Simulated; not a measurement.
```xyz
40
Lattice="4.0246 0.0000 0.0000 0.0000 4.0246 0.0000 0.0000 0.0000 30.8328" Properties=species:S:1:pos:R:3 pbc="T T T"
Sr     0.0000     0.0000     1.7670
O      2.0123     2.0123     1.8695
V      2.0123     2.0123     3.7031
O      2.0123     0.0000     3.7356
O      0.0000     2.0123     3.7356
Sr     0.0000     0.0000     5.5786
O      2.0123     2.0123     5.6087
V      2.0123     2.0123     7.4716
O      2.0123     0.0000     7.4716
O      0.0000     2.0123     7.4716
Sr     0.0000     0.0000     9.3646
O      2.0123     2.0123     9.3346
V      2.0123     2.0123    11.2401
O      2.0123     0.0000    11.2076
O      0.0000     2.0123    11.2076
Sr     0.0000     0.0000    13.1762
O      2.0123     2.0123    13.0738
V      2.0123     2.0123    14.9929
O      2.0123     0.0000    14.8924
O      0.0000     2.0123    14.8924
K      0.0000     0.0000    16.8433
O      2.0123     2.0123    16.8488
Ta     2.0123     2.0123    18.8662
O      2.0123     0.0000    18.8606
O      0.0000     2.0123    18.8606
K      0.0000     0.0000    20.8757
O      2.0123     2.0123    20.8757
Ta     2.0123     2.0123    22.8880
O      2.0123     0.0000    22.8880
O      0.0000     2.0123    22.8880
K      0.0000     0.0000    24.9004
O      2.0123     2.0123    24.9004
Ta     2.0123     2.0123    26.9099
O      2.0123     0.0000    26.9155
O      0.0000     2.0123    26.9155
K      0.0000     0.0000    28.9328
O      2.0123     2.0123    28.9273
V      2.0123     2.0123    -0.0497
O      2.0123     0.0000     0.0508
O      0.0000     2.0123     0.0508
```

These are PBE (plane waves to 420 eV, PAW) values and carry that method's errors. Scalar-relativistic, without spin–orbit coupling; the runs are not spin-polarised. Its k-point mesh 9×9×2, Fermi–Dirac width 0.05 eV.

Question: This cell holds two materials in layers. Name them, and give its main results.

Answer: A (001) superlattice of 4 unit cells of SrVO3 and 4 of KTaO3 (both in the cubic perovskite type), in-plane lattice that of KTaO3; the last plane of KTaO3 is replaced by that of SrVO3, so both interfaces are alike; the cell holds Sr4O24V5K4Ta3 (untilted and non-polar, as the cell's symmetry holds it, where a distortion can lie lower).
The strain of bulk SrVO3 held on this lattice, in plane and along the normal comes out as +4.31 %, then -2.77 % and the band offsets is not given, since the middle of a layer isn't like its bulk (the averaged potential bends, or planes rumple or pair).
